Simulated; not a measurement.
**H on the 1x1 (10-10) surface of wurtzite AlN (cut with top plane Al + N), one in a 2x1 cell, started at the site 'top N'**

Host crystal: wurtzite AlN, with a band gap (PBE, scalar-relativistic without spin-orbit coupling).

All values below come from PBE (plane waves to 420 eV, PAW).

Set-up: 33 atoms, 8.9 Å thick at the start under the adsorbate (thin: gaps and levels are the slab's own); mesh 3x4x1; 0.01 eV smearing; dipole correction on; 16 atoms held, the rest relaxed; start symmetry kept, larger cells not searched; spin-polarised, ending with about 1.0 μB a cell; orders that need a larger cell were not tried, no spin-orbit, no U, no dispersion correction. At the end it is bonded to N. In PBE it is, or lies within 0.03 eV of, the lowest of the starts that converged.

```yaml
adsorption energy against ½ H2(g): -0.23 eV
change_of_the_step_from_the_bottom_to_the_top_vacuum_level_against_the_clean_slab: 0.41 eV
energy_released_by_relaxation: 0.86 eV
height of the binding atom over the mean of the host atoms within 0.3 Å of the top one: 0.934 Å
magnetic_moment_of_the_cell: 1.00 μB
nearest_host_atoms_of_the_binding_atom: N at 1.03 Å, Al at 2.42 Å, Al at 2.42 Å
largest_move_of_a_host_atom: 0.37 Å
cost: very roughly 9 core-minutes
```

A negative adsorption energy means that the adsorbate is more stable on the surface than in its reference.
